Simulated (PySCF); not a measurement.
PySCF 2.14.0, CCSD(T) (frozen core)/cc-pvdz: Mg(Cl)(OH)(OH2)2 ([OH][Mg](<-[OH2])(<-[OH2])[Cl]), 10 atoms. The geometry is a generated start, not checked to be a minimum at this level.

```python
import time
import numpy
from pyscf import lib
from pyscf import gto, scf, dft, mp, cc, sgx
lib.logger.TIMER_LEVEL = 4
t0 = time.perf_counter()

mol = gto.M(
    atom='''
Mg     0.37830000    -0.06010000     0.36890000
Cl     0.99000000     1.59290000    -1.09800000
O      1.28250000    -1.50300000     0.55260000
H      1.84610000    -1.97710000     1.14890000
O     -0.85600000    -0.81150000    -1.13800000
H     -0.44850000    -1.67060000    -1.29170000
H     -0.37460000    -0.18390000    -1.70300000
O     -0.74250000     1.28450000     1.25880000
H     -1.66280000     1.52300000     1.40200000
H     -0.41250000     1.80590000     0.49940000
''',
    basis='cc-pvdz',
    max_memory=32000,
    verbose=4,
)
mf = scf.RHF(mol)
mf.chkfile = None
mf.kernel()
print('SCF converged:', mf.converged)
print('E(SCF) = %.10f' % mf.e_tot)
print('basis functions:', mol.nao_nr())
print('integrals held in memory:', getattr(mf, '_eri', None) is not None)
t1 = time.perf_counter()
print('wall of the SCF part: %.3f s' % (t1 - t0))
mycc = cc.CCSD(mf, frozen=13)
shift = 0
mycc.direct = True
eris = mycc.ao2mo()
mycc.kernel(eris=eris)
print('CCSD converged:', mycc.converged)
t2 = time.perf_counter()
print('wall of the CCSD part: %.3f s' % (t2 - t1))
et = mycc.ccsd_t(eris=eris)
print('wall of the (T) part: %.3f s' % (time.perf_counter() - t2))
print('E(total) = %.10f' % (mycc.e_tot + et + shift))
print('wall after the SCF: %.3f s' % (time.perf_counter() - t1))
print('run ended')
```

```bash
OMP_NUM_THREADS=32 OPENBLAS_NUM_THREADS=1 python -u run.py
```

The program reports basis functions: 103.

It runs on a single node (Arm Neoverse V2, 96 cores on 1 socket, no SMT, 1 L3 cache group).

On 32 threads, 1 BLAS thread this takes 15 s. Times are wall-clock medians of two to five runs, from launch to exit, with nothing else on the machine. Processes are pinned to neighbouring cores unless said otherwise. Build: PyPI wheel: OpenMP (GNU), a bundled serial OpenBLAS 0.3.3 under its C layer, NumPy's threaded OpenBLAS held to generic ARMv8 kernels, libcint, Libxc. Other compilers and libraries give other times. Scratch files lie in a memory file system.

Problem. Make this run faster without changing its result beyond 1.0 meV/atom in energy. Keep to 32 cores.

Solution. Several could match; the one computed here: going from post.direct = true, post.incore_complete = false (default) to post.direct = false (default), post.incore_complete = true, one of the fastest of the measured ones that keep the result.

```diff
-mycc.direct = True
+mycc.incore_complete = True
```

Time: 15 s to 11 s (1.4× as fast). The largest move is in CCSD iterations and the steps ahead of them: 6.5 s to 3.1 s. These two results differ by: energy equal as printed. Others tried: post.incore_complete = false (default), post.direct = false (default) (11 s); post.incore_complete = false (default), post.async_io = false, post.direct = false (default) (11 s). Repeats scatter by up to 7 %. 5 planned settings were not run, for want of time.
